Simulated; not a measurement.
Cell and atoms of amorphous In9Ga9Zn9O36H4: The frame is taken from the quench, at a set temperature of 300 K (mean kinetic temperature of the stretch 392 K), run with the CHGNet potential and a short-range wall. O atoms were pushed apart under 1.9 Å during the dynamics, to hinder bonds among them. The volume is set by the preparation, not predicted. It is a model cell: composition and starting density were chosen by hand, and all elements were melted together. Formal charges leave 4 electrons over. Levels lie close to the Fermi energy in this frame, and no moments were tried. The stretch lasted under a few ps.

```
CELL_PARAMETERS angstrom
      9.34170     0.00000     0.00000
      0.00000     9.34170     0.00000
      0.00000     0.00000     9.34170
ATOMIC_POSITIONS crystal
  In 0.25022 0.37518 0.13015
  In 0.75074 0.72633 0.47630
  In 0.06599 0.73838 0.95960
  In 0.28910 0.01085 0.15453
  In 0.35971 0.28373 0.50756
  In 0.74707 0.26974 0.89018
  In 0.05055 0.41625 0.75850
  In 0.40400 0.60374 0.61591
  In 0.89392 0.12013 0.59248
  Ga 0.26156 0.99023 0.48215
  Ga 0.26570 0.95304 0.80077
  Ga 0.43092 0.70455 0.00693
  Ga 0.58844 0.02941 0.66489
  Ga 0.71917 0.60408 0.82149
  Ga 0.45476 0.15341 0.95876
  Ga 0.69304 0.10813 0.23526
  Ga 0.07040 0.78838 0.62300
  Ga 0.54171 0.53162 0.29902
  Zn 0.20842 0.67243 0.27912
  Zn 0.01260 0.07968 0.96177
  Zn 0.99840 0.19296 0.29396
  Zn 0.71282 0.88831 0.03255
  Zn 0.86952 0.52426 0.14644
  Zn 0.72978 0.38349 0.52026
  Zn 0.95710 0.85907 0.27180
  Zn 0.51870 0.87321 0.33304
  Zn 0.05293 0.49736 0.43055
  O  0.77174 0.09180 0.02893
  O  0.49831 0.13951 0.15886
  O  0.52482 0.68298 0.43526
  O  0.26469 0.16583 0.96615
  O  0.24497 0.16057 0.35205
  O  0.52725 0.65381 0.82544
  O  0.75084 0.92187 0.28186
  O  0.41829 0.56227 0.14880
  O  0.54234 0.37871 0.42031
  O  0.36406 0.39844 0.70816
  O  0.21391 0.51907 0.94411
  O  0.48235 0.00746 0.83565
  O  0.69440 0.20348 0.66988
  O  0.81518 0.48422 0.93953
  O  0.72765 0.56440 0.62798
  O  0.04998 0.38282 0.23885
  O  0.97398 0.21288 0.81729
  O  0.26245 0.52217 0.42552
  O  0.73091 0.90701 0.63450
  O  0.03123 0.68560 0.16540
  O  0.27750 0.83442 0.99047
  O  0.96039 0.35128 0.56077
  O  0.81354 0.77756 0.89696
  O  0.73821 0.57015 0.29440
  O  0.29476 0.85881 0.32480
  O  0.47318 0.05298 0.49970
  O  0.79515 0.21528 0.36346
  O  0.05757 0.01648 0.15532
  O  0.28171 0.82872 0.63418
  O  0.98932 0.69449 0.45894
  O  0.03295 0.63782 0.74453
  O  0.06185 0.92233 0.80781
  O  0.52965 0.84118 0.10907
  O  0.52469 0.33511 0.89750
  O  0.24528 0.12069 0.67454
  O  0.05059 0.96042 0.49226
  H  0.30094 0.47279 0.89273
  H  0.24677 0.19381 0.75404
  H  0.44574 0.36555 0.79231
  H  0.78707 0.83100 0.80501
```

The numbers are results of PBE, scalar-relativistic without spin-orbit coupling (plane waves to 420 eV, PAW), not measurements. Sampling: the zone centre alone; Fermi-Dirac width 0.02 eV; no spin polarisation. One k-point is coarse where levels lie close to the Fermi energy, as here: forces can move by some tenths of an eV/Å on a denser mesh.

What static pressure (without the ions' kinetic part) does the frame have on this sampling and cutoff?

2.42 GPa

Predict the force on each atom.


```
atom     Fx     Fy     Fz
----  -----  -----  -----
In1    0.81  -0.56   0.60
In2    0.73   0.31   0.14
In3    0.18  -0.21  -2.39
In4   -0.12   0.78   0.78
In5    0.23  -0.31  -1.27
In6   -0.24   0.06  -0.44
In7    0.23   0.31   0.33
In8    0.12   0.93  -0.16
In9    1.10  -0.51  -0.18
Ga10  -0.21   0.30  -0.53
Ga11   0.95   0.28   0.43
Ga12   1.03  -0.49  -0.54
Ga13  -1.47   0.77  -0.48
Ga14  -0.57   0.32  -0.66
Ga15   2.28   2.43   0.77
Ga16  -0.87   0.82  -1.05
Ga17  -0.22   0.89  -0.73
Ga18  -0.06   0.01  -0.28
Zn19   0.99  -0.29   0.54
Zn20  -0.11  -0.27   0.48
Zn21   0.73  -0.24  -0.11
Zn22  -0.98   0.59   0.98
Zn23   0.80  -0.58   0.40
Zn24   0.23  -0.69  -0.34
Zn25   0.33   0.61   0.72
Zn26  -0.22  -0.12  -0.45
Zn27  -0.53  -1.28  -0.11
O28    0.14   0.25   0.71
O29    0.63  -0.53   0.18
O30   -0.21   1.07   0.55
O31   -1.99  -1.08   0.07
O32   -0.67  -0.51   0.87
O33   -1.35   0.44   0.70
O34   -0.04  -1.14   0.25
O35   -0.47   0.31  -0.02
O36   -0.10  -0.27   0.38
O37   -0.94   0.33  -0.93
O38    0.94  -0.81  -1.30
O39   -0.12  -1.26  -1.22
O40    0.00   0.35   0.40
O41    0.92  -0.87   1.03
O42   -0.04  -0.27   0.73
O43   -1.93   1.18  -0.25
O44   -0.96   0.50  -0.10
O45    0.46   0.24   1.10
O46    1.75  -1.36  -0.21
O47   -0.64  -0.05   0.08
O48   -0.76   0.09  -0.99
O49    0.04   0.18  -0.30
O50   -0.36  -0.19  -1.00
O51    0.45  -0.04  -0.37
O52    0.35   0.09  -0.22
O53   -0.33  -0.76  -0.11
O54    0.66  -0.31   0.00
O55   -0.58   0.14   0.12
O56   -0.18  -0.59   0.02
O57   -0.73   0.38  -0.41
O58    0.20   0.18   1.11
O59    0.14  -0.57   0.57
O60    0.53   0.18   0.57
O61    0.43  -1.06   0.33
O62    0.15   0.90   0.66
O63   -0.16   0.22   0.47
H64   -1.52   1.12   0.49
H65   -0.13  -0.65  -0.73
H66    0.69  -0.13   0.33
H67    0.63   0.45  -0.01
```
(forces in eV/Å)
